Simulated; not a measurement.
## ZnInGaO4, response to strain

Consider ZnInGaO$_{4}$ (space group R3m, No. 160).

```yaml
crystal:
  lattice:
    - [1.67799, 0.96879, 8.70467]
    - [-1.67799, 0.96879, 8.70467]
    - [0.00000, -1.93758, 8.70467]
  atoms:
    - { symbol: In, position: [0.99692, 0.99692, 0.99692] }
    - { symbol: Ga, position: [0.21295, 0.21295, 0.21295] }
    - { symbol: Zn, position: [0.78119, 0.78119, 0.78119] }
    - { symbol: O, position: [0.13648, 0.13648, 0.13648] }
    - { symbol: O, position: [0.87897, 0.87897, 0.87897] }
    - { symbol: O, position: [0.28877, 0.28877, 0.28877] }
    - { symbol: O, position: [0.70472, 0.70472, 0.70472] }
```

Cartesian axes are those of the cell as printed.

Strains are applied to the cell and any free atomic positions relax.

Computed with PBE/PAW, no spin-orbit coupling, earlier PAW set.

Candidates:
(a) uniaxial strain ε_zz = −3.59 %
(b) tensor shear ε_yz = +1.20 %
(c) uniaxial strain ε_xx = −5.59 %

Notes on the quantities. energy relative to the base: free energy F.

Order them by energy relative to the base, lowest first.

(b) tensor shear ε_yz = +1.20 % (+1.3 meV/atom), (a) uniaxial strain ε_zz = −3.59 % (+12 meV/atom), (c) uniaxial strain ε_xx = −5.59 % (+30 meV/atom)

No phonon test of stability was made.
